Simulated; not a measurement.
Functionals compared on the (10-11) surface of TiB2 in its 1x1 cell (cut with top plane B, bottom plane B), outermost plane spacing 0.34 Å in the ideal cut, in the program (plane waves, PAW). The structure was relaxed with PBE; the other rows are single points on it, each with its references at the same level. Cutoff 420 eV (500 eV for r2SCAN).

Set-up: 18 atoms, B12Ti6, 10.9 Å thick at the start; mesh 13x9x1; 0.1 eV smearing; dipole correction on; all atoms relaxed; held to the part of the start's symmetry that mesh and held atoms allow; no spin, no spin-orbit, no U. These notes are the PBE run's.

```
functional  surface energy (J/m²)  work function of the top face (eV)          rough cost of the single point
----------  ---------------------  ----------------------------------  --------------------------------------
PBE                          3.14                                4.50                                       –
LDA                          3.66                                4.79            very roughly 70 core-seconds
PBEsol                       3.48                                4.58  about 70 core-seconds (a rough figure)
RPBE                         2.90                                4.36  about 70 core-seconds (a rough figure)
r2SCAN                       3.24                                4.53                roughly 2.8 core-minutes
```

The program is a code for electronic structure.
